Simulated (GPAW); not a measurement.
```
InCuS2
1.0
   -2.74805     2.74805     5.53861
    2.74805    -2.74805     5.53861
    2.74805     2.74805    -5.53861
In Cu S
2 2 4
Cartesian
  0.00000   0.00000   5.53861
  2.74805   0.00000   2.76930
  0.00000   2.74805   2.76930
  0.00000   0.00000   0.00000
  1.53232   1.37403   6.92326
  4.12208   1.21574  -1.38465
  1.21574   1.37403   1.38465
 -1.37403   1.53232   4.15396
```

Method of the run: LDA (Perdew-Wang 92), GPAW PAW datasets LDA (gpaw-data 1.0.1) (plane waves; GPAW 25.7.0).

The set-up and first iterations of a GPAW log for InCuS2 (I-42d, 8 atoms in the cell):

```
Input parameters:
  convergence: {forces: 0.001}
  kpts: [5 5 5]
  maxiter: 150
  mode: {ecut: 800.0,
         name: pw}
  nbands: -12
  occupations: {name: methfessel-paxton,
                order: 0,
                width: 0.2}
  symmetry: {symmorphic: False,
             tolerance: 0.0005}

species:
  In:
    name: Indium
    Z: 49.0
    valence: 13
    core: 36
    charge: 0.0
    file: In.LDA.gz

    # Using partial waves for In as LCAO basis

  Cu:
    name: Copper
    Z: 29.0
    valence: 11
    core: 18
    charge: 0.0
    file: Cu.LDA.gz

    # Using partial waves for Cu as LCAO basis

  S:
    name: Sulfur
    Z: 16.0
    valence: 6
    core: 10
    charge: 0.0
    file: S.LDA.gz

    # Using partial waves for S as LCAO basis

Reference energy: -452869.110712  # eV

Spin-paired calculation

Convergence criteria:
 Maximum [total energy] change in last 3 cyles: 0.0005 eV / valence electron
   [... lines left out ...]

Hamiltonian:
  XC and Coulomb potentials evaluated on a 96*96*96 grid
  External potential:
    NoExternalPotential

Number of atoms: 8
Number of atomic orbitals: 52
Number of bands in calculation: 48
Number of valence electrons: 72
Bands to converge: occupied

Density initialized from atomic densities
  48 bands from LCAO basis set

Atomic positions and initial magnetic moments

Positions:
   0 In     0.000000    0.000000    5.538607    ( 0.0000,  0.0000,  0.0000)
   1 In     2.748055    0.000000    2.769303    ( 0.0000,  0.0000,  0.0000)
   2 Cu     0.000000    2.748055    2.769303    ( 0.0000,  0.0000,  0.0000)
   3 Cu     0.000000    0.000000    0.000000    ( 0.0000,  0.0000,  0.0000)
   4 S      1.532315    1.374027    6.923259    ( 0.0000,  0.0000,  0.0000)
   5 S      4.122082    1.215740   -1.384652    ( 0.0000,  0.0000,  0.0000)
   6 S      1.215740    1.374027    1.384652    ( 0.0000,  0.0000,  0.0000)
   7 S     -1.374028    1.532315    4.153955    ( 0.0000,  0.0000,  0.0000)

Unit cell:
           periodic     x           y           z      points  spacing
  1. axis:    yes   -2.748055    2.748055    5.538607    48     0.1026
  2. axis:    yes    2.748055   -2.748055    5.538607    48     0.1026
  3. axis:    yes    2.748055    2.748055   -5.538607    48     0.0810

  Lengths:   6.766076   6.766076   6.766076
  Angles:  132.073328 132.073328  70.113238

Effective grid spacing dv^(1/3) = 0.1148
     iter     time        total  log10-change:
                         energy   eigst   dens  force
iter:   1 --:--:--   -41.021771
iter:   2 --:--:--   -40.785485   -0.71  -1.26
iter:   3 --:--:--   -39.608989   -1.10  -1.27
iter:   4 --:--:--   -39.343628   -1.70  -1.39
iter:   5 --:--:--   -39.556013   -1.24  -1.51
iter:   6 --:--:--   -39.466421   -2.56  -1.73
iter:   7 --:--:--   -39.139382   -1.45  -1.97
iter:   8 --:--:--   -39.149324   -3.33  -2.58
iter:   9 --:--:--   -39.144420c  -3.55  -2.61
iter:  10 --:--:--   -39.141213c  -3.22  -2.93
iter:  11 --:--:--   -39.141356c  -4.18  -3.16
iter:  12 --:--:--   -39.143100c  -3.50  -3.16
iter:  13 --:--:--   -39.141065c  -3.79  -3.15
```

### Question
Will this run converge, and how will it end?

### Answer
The run converged in 28 iterations. Convergence of the loop says nothing yet on basis, mesh or lower states. It ends on: free energy E − TS (from the program's reference atoms) -39.1431 eV; Fermi level (on the code's own zero) 5.46 eV; pressure -2.87 GPa; largest force (vector length) 0.149 eV/Å. The log goes on:

```
   [... 4 lines left out ...]
iter:  18 --:--:--   -39.141291c  -4.57  -3.63
iter:  19 --:--:--   -39.141004c  -4.63  -3.56
iter:  20 --:--:--   -39.141015c  -6.42  -3.89
iter:  21 --:--:--   -39.141008c  -6.52  -4.00
iter:  22 --:--:--   -39.140995c  -5.96  -4.12c
iter:  23 --:--:--   -39.140995c  -6.89  -4.44c
iter:  24 --:--:--   -39.140996c  -6.62  -4.50c
iter:  25 --:--:--   -39.140996c  -7.82c -4.56c
iter:  26 --:--:--   -39.140994c  -6.85  -4.68c
iter:  27 --:--:--   -39.140994c  -8.60c -4.80c -2.49
iter:  28 --:--:--   -39.140994c  -8.46c -4.91c -3.01c
Converged after 28 iterations.

Dipole moment: (3.185240, -3.185240, -0.000000) |e|*Ang

Energy contributions relative to reference atoms: (reference = -452869.110712)

Kinetic:        +34.720417
Potential:      -36.226801
External:        +0.000000
XC:             -38.306498
Entropy (-ST):   -0.004303
Local:           +0.674040
SIC:             +0.000000
--------------------------
Free energy:    -39.143146
Extrapolated:   -39.140994

Showing only first 2 kpts
 Kpt  Band  Eigenvalues  Occupancy
  0    34      5.31289    1.71660
  0    35      5.31289    1.71660
  0    36      5.32728    1.66843
  0    37      7.27354    0.00000

  1    34      4.91208    1.99991
  1    35      5.22015    1.91610
  1    36      6.58204    0.00000
  1    37      7.58927    0.00000

Fermi level: 5.46459

No gap
No difference between direct/indirect transitions
Energy (eV): -39.140994

Forces in eV/Ang:
  0 In    0.00000    0.00000    0.00000
  1 In    0.00000    0.00000    0.00000
  2 Cu    0.00000    0.00000    0.00000
  3 Cu    0.00000    0.00000    0.00000
  4 S     0.14853    0.00000    0.00000
  5 S     0.00000   -0.14853    0.00000
  6 S    -0.14853    0.00000    0.00000
  7 S     0.00000    0.14853   -0.00000

Stress tensor:
     0.017627     0.000000    -0.000000
     0.000000     0.017627     0.000000
    -0.000000     0.000000     0.018418
Stress (GPa, Voigt): [ 2.8242  2.8242  2.9508  0.     -0.      0.    ]
```

For comparison: a first run (DFT PBE, plane waves, GPAW PAW datasets PBE (gpaw-data 1.0.1)) was changed to give this one (xc: PBE → LDA; potentials: GPAW PAW datasets LDA (gpaw-data 1.0.1)), and from it to this one the pressure goes from 3.30 to -2.87 GPa and the largest force goes from 0.056 to 0.149 eV/Å.

The starting cell comes from a database of computed structures (which also holds hypothetical and non-ambient phases and stackings), without a prior relaxation at this level. Its lattice was rescaled by a random factor within 2.5 % of one. Spin polarisation is off. The run gives no clean gap (levels at the Fermi energy touch, overlap or are partly filled at this smearing), which alone does not show that the compound is a metal.

The run was DFT LDA (Perdew-Wang 92), plane waves, GPAW PAW datasets LDA (gpaw-data 1.0.1). Main settings of its input:

* **mode**: pw
* **ecut**: 800 eV
* **xc**: LDA
* **kpts**: 5 5 5
* **mesh shift (steps)**: 0 0 0
* **occupations.name**: methfessel-paxton
* **occupations.width**: 0.2 eV
* **occupations.order**: 0
* **nbands**: -12
* **convergence.forces**: 0.001 eV/Å
* **symmetry.symmorphic**: false
* **symmetry.tolerance**: 0.0005
